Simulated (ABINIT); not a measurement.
ABINIT run on CdSe (R3m, 2 atoms in the cell): self-consistent single point.

Method of the run: LDA (PW92), PAW (JTH v2.0 LDA PAW) (plane waves; ABINIT).

The change in words: lattice scaled by 0.98. Reference geometry:
```xyz
2
Lattice="0.0000 3.0401 3.0401 3.0401 0.0000 3.0401 3.0401 3.0401 0.0000" Properties=species:S:1:pos:R:3 pbc="T T T"
Cd     0.0289     0.0289     0.0289
Se     1.5201     1.5201     1.5201
```

Reference input (self-consistent single point, DFT, LDA (PW92), plane waves, PAW (JTH v2.0 LDA PAW)): pseudos = [Cd.LDA_PW-JTH.xml, Se.LDA_PW-JTH.xml]; ecut = 40 Ry; pawecutdg = 80 Ry; pawxcdev = 0; ixc = 7; occopt = 3; tsmear = 0.00036749 Ha; ngkpt = 4 4 4; nshiftk = 1; shiftk = 0 0 0; potentials = JTH v2.0 LDA PAW; nband = 14. This run's input differs from it in these lines:

```diff
@@ -5,5 +5,5 @@
 rprim
-        -0.0000000000    3.0401250000    3.0401250000
-         3.0401250000   -0.0000000000    3.0401250000
-         3.0401250000    3.0401250000   -0.0000000000
+         0.0000000000    2.9793230000    2.9793230000
+         2.9793230000   -0.0000000000    2.9793230000
+         2.9793230000    2.9793230000   -0.0000000000
 natom 2
@@ -13,4 +13,4 @@
 xcart
-         0.0545545545    0.0545545545    0.0545545545
-         2.8725018173    2.8725018173    2.8725018173
+         0.0534634724    0.0534634724    0.0534634724
+         2.8150522534    2.8150522534    2.8150522534
 ecut 40 Ry
```

Output (repeated stretches shortened):

```
--- !BeginCycle
solver: {iscf: 17, nstep: 80, nline: 4, wfoptalg: 10, }
tolerances: {tolvrs: 1.00E-12, }
...

     iter   Etot(hartree)      deltaE(h)  residm     nres2
 ETOT  1  -57.337594051679    -5.734E+01 9.911E-02 3.776E+00
 ETOT  2  -57.391028768656    -5.343E-02 8.913E-03 5.557E-01
 ETOT  3  -57.390690591038     3.382E-04 3.101E-03 1.777E-01
 ETOT  4  -57.390877961075    -1.874E-04 2.175E-03 2.540E-02
 ETOT  5  -57.390954453576    -7.649E-05 9.745E-03 7.428E-04
   [... 20 lines left out ...]
 ETOT 26  -57.390983928866    -4.498E-12 8.944E-06 3.162E-11
 ETOT 27  -57.390983928866     1.492E-13 9.357E-06 8.344E-12
 ETOT 28  -57.390983928865     4.263E-13 6.676E-06 2.501E-12
 ETOT 29  -57.390983928866    -5.613E-13 7.019E-06 8.907E-14
 At SCF step   29       nres2   =  8.91E-14 < tolvrs=  1.00E-12 =>converged.

 Cartesian components of stress tensor (hartree/bohr^3)
  sigma(1 1)= -6.28217494E-05  sigma(3 2)= -2.44587534E-05
  sigma(2 2)= -6.28217494E-05  sigma(3 1)= -2.44587534E-05
  sigma(3 3)= -6.28217494E-05  sigma(2 1)= -2.44587534E-05

 ----iterations are completed or convergence reached----

 reduced coordinates (array xred) for    2 atoms
       0.004747999980      0.004747999980      0.004747999980
       0.249999998907      0.249999998907      0.249999998907
 cartesian forces (eV/Angstrom) at end:
    1     -0.17948858197044    -0.17948858197044    -0.17948858197044
    2      0.17948858197044     0.17948858197044     0.17948858197044
 frms,max,avg= 1.7948858E-01 1.7948858E-01  -4.293E-06 -4.293E-06 -4.293E-06 e/A
   [... lines left out ...]
 Fermi (or HOMO) energy (hartree) =   0.07664   Average Vxc (hartree)=  -0.34622
   [... lines left out ...]
'-kT*entropy'       : -9.21146418302768E-13
total_energy        : -5.73909839065411E+01
total_energy_eV     : -1.56168809318397E+03
...

-Cartesian components of stress tensor (GPa)         [Pressure=  1.8483E+00 GPa]
- sigma(1 1)= -1.84827937E+00  sigma(3 2)= -7.19601249E-01
- sigma(2 2)= -1.84827937E+00  sigma(3 1)= -7.19601249E-01
- sigma(3 3)= -1.84827937E+00  sigma(2 1)= -7.19601249E-01

 Calculation completed.
```

The run converged in 29 iterations. Against the reference run the free energy stays essentially unchanged (within 1 meV/atom), the pressure goes from -1.66 to 1.85 GPa, the largest force goes from 0.254 to 0.311 eV/Å and the gap on the mesh goes from 0.287 to 0.409 eV.

The starting cell has typed, rounded lattice constants, without a prior relaxation at this level. Its lattice was rescaled by up to half a per cent. One atom was moved a little off its site on purpose. For this run, on top of that: lattice scaled by 0.98.

Cost on one core of a shared machine: roughly 30 s.
